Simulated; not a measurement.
**One structure in several materials: (110) film, 3 layers, bare**

The numbers are results of PBE (plane waves to 420 eV, PAW), not measurements.

Model cells with vacuum, each cut from its own PBE crystal and relaxed in the symmetry of the start; in-plane lattice held, smallest surface cell. Spin was allowed only where a name says so.

Spin-orbit coupling is left out.

```tsv
material	work function (eV)
Ta (bcc), spin-polarised, net moment 0.0 μB	[?]
Li (bcc)	3.34
Mo (bcc), spin-polarised, net moment 0.0 μB	4.68
Nb (bcc), spin-polarised, net moment 0.0 μB	4.56
Na (bcc)	[?]
K (bcc)	2.41
Ba (bcc)	2.39
W (bcc), spin-polarised, net moment 0.0 μB	4.83
V (bcc), spin-polarised, net moment 0.0 μB	4.80
```

Question: What belongs in the gaps?

Answer: 
- Ta (bcc), spin-polarised, net moment 0.0 μB, work function (eV): 4.78
- Na (bcc), work function (eV): 2.93
